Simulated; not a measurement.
Consider a periodic stack without vacuum, bcc Mo (1 1 0) on HfSiO4 (1 1 0) (film strained to the substrate, started from cuts of the bulks and a machine-learned relaxation; slabs Hf10O48Si10 and Mo40, which can lie off the formulas): substrate slab Hf10O48Si10, film Mo40, surface cells [[-3, -1], [-1, -1]] and [[5, 4], [-2, 0]], film strained by -1.9 and +1.9 %, outermost planes O/O and Mo/Mo as cut, which need not be the usual terminations and can put a slab off its formula. Its start:

```
CELL_PARAMETERS angstrom
     10.17187     0.00000     0.04327
      0.49632     5.55670    -0.00415
     -2.03110    -0.26029    24.65792
ATOMIC_POSITIONS crystal
  Hf 0.83384 0.61467 0.18850
  Hf 0.33306 0.11955 0.18908
  Hf 0.81574 0.10760 0.09564
  Hf 0.32024 0.61643 0.09502
  Hf 0.61740 0.37609 0.37898
  Hf 0.11692 0.87686 0.37828
  Hf 0.60048 0.87103 0.28379
  Hf 0.10001 0.37066 0.28373
  Hf 0.38540 0.63246 0.47264
  Hf 0.88498 0.13077 0.47250
  O  0.25841 0.88084 0.03103
  O  0.78464 0.35873 0.03427
  O  0.02942 0.09680 0.06035
  O  0.51682 0.63438 0.05817
  O  0.93972 0.90302 0.15442
  O  0.44013 0.41736 0.15465
  O  0.93970 0.39588 0.12924
  O  0.43472 0.92057 0.12820
  O  0.09295 0.55228 0.05135
  O  0.60045 0.09023 0.05599
  O  0.71179 0.32267 0.15347
  O  0.21109 0.82224 0.15240
  O  0.21044 0.32321 0.13019
  O  0.70496 0.82237 0.13071
  O  0.83479 0.83084 0.03961
  O  0.33359 0.35302 0.03722
  O  0.04630 0.63647 0.22398
  O  0.54474 0.14024 0.22401
  O  0.79966 0.88935 0.24873
  O  0.29952 0.39086 0.24906
  O  0.72390 0.67123 0.34327
  O  0.22440 0.17372 0.34313
  O  0.71979 0.17042 0.31876
  O  0.21969 0.67215 0.31876
  O  0.88813 0.34739 0.24844
  O  0.38810 0.84834 0.24857
  O  0.49795 0.07709 0.34392
  O  0.99720 0.57663 0.34305
  O  0.99275 0.07548 0.31867
  O  0.49301 0.57608 0.31905
  O  0.63504 0.59746 0.22477
  O  0.13414 0.09565 0.22413
  O  0.82836 0.40077 0.41372
  O  0.32584 0.90371 0.41375
  O  0.58294 0.65424 0.43767
  O  0.08257 0.15569 0.43696
  O  0.51267 0.46176 0.53245
  O  0.01573 0.95981 0.53101
  O  0.49638 0.94194 0.50759
  O  0.00848 0.43022 0.51114
  O  0.67478 0.10334 0.43906
  O  0.17193 0.60878 0.43791
  O  0.27295 0.76570 0.53906
  O  0.78178 0.30992 0.53224
  O  0.76716 0.81990 0.51342
  O  0.27400 0.33340 0.51012
  O  0.41927 0.35593 0.41413
  O  0.91889 0.85236 0.41412
  Si 0.06915 0.33974 0.09415
  Si 0.56519 0.86496 0.09342
  Si 0.08371 0.86449 0.18909
  Si 0.58317 0.36868 0.18947
  Si 0.84973 0.12096 0.28353
  Si 0.34997 0.62230 0.28393
  Si 0.86722 0.62539 0.37815
  Si 0.36699 0.12746 0.37854
  Si 0.62909 0.88405 0.47439
  Si 0.13380 0.38263 0.47251
  Mo 0.76434 0.75127 0.59783
  Mo 0.76463 0.22837 0.60415
  Mo 0.01441 0.86024 0.60272
  Mo 0.02637 0.37987 0.59796
  Mo 0.27711 0.96424 0.60748
  Mo 0.27055 0.47418 0.59091
  Mo 0.52456 0.06507 0.60368
  Mo 0.52350 0.58993 0.60417
  Mo 0.66210 0.42094 0.69394
  Mo 0.66158 0.91801 0.69339
  Mo 0.91088 0.54893 0.69012
  Mo 0.91286 0.05007 0.69386
  Mo 0.16182 0.66120 0.69132
  Mo 0.15808 0.17728 0.69103
  Mo 0.40826 0.78562 0.69495
  Mo 0.40995 0.28778 0.68929
  Mo 0.54929 0.11206 0.78232
  Mo 0.55018 0.60665 0.78350
  Mo 0.80381 0.23943 0.78471
  Mo 0.80279 0.73921 0.78414
  Mo 0.05072 0.36608 0.78437
  Mo 0.05231 0.86247 0.78413
  Mo 0.29791 0.48193 0.78453
  Mo 0.29729 0.98689 0.78344
  Mo 0.44022 0.79364 0.87255
  Mo 0.44095 0.29183 0.87421
  Mo 0.68871 0.93590 0.87296
  Mo 0.68733 0.43516 0.87550
  Mo 0.94527 0.05585 0.87694
  Mo 0.94105 0.56007 0.87587
  Mo 0.18778 0.18436 0.87740
  Mo 0.18701 0.68787 0.87873
  Mo 0.33889 0.45702 0.96551
  Mo 0.32820 0.96763 0.96022
  Mo 0.57461 0.61587 0.96218
  Mo 0.58560 0.09194 0.96855
  Mo 0.82186 0.77477 0.96549
  Mo 0.82320 0.25852 0.96309
  Mo 0.08520 0.96387 0.98109
  Mo 0.07941 0.44051 0.96780
```

The start was prepared with a machine-learned potential, and the result is one local minimum, with the in-plane cell held and forces under 0.04 eV/Å; the film can end far from its bulk form.

All values below come from PBE (plane waves to 420 eV, PAW). Spin–orbit coupling is left out; the runs are not spin-polarised; PBE gaps are too small against experiment. Its k-point mesh 3×5×1, Fermi–Dirac width 0.05 eV.

Predict the relaxed interface.

The interface area is 56.5 Å² and the period comes out as 24.28 Å. The heights between the nearest atoms of the two slabs at the two interfaces is 1.15 and 1.12 Å, the Mo–O contacts across the interfaces within 1.22 times the sum of covalent radii is 30, mean 2.16 Å and the Hf–Mo contacts across the interfaces within 1.22 times the sum of covalent radii is 13, mean 3.55 Å. The Mo–Si contacts across the interfaces within 1.22 times the sum of covalent radii comes out as 1, mean 3.21 Å.
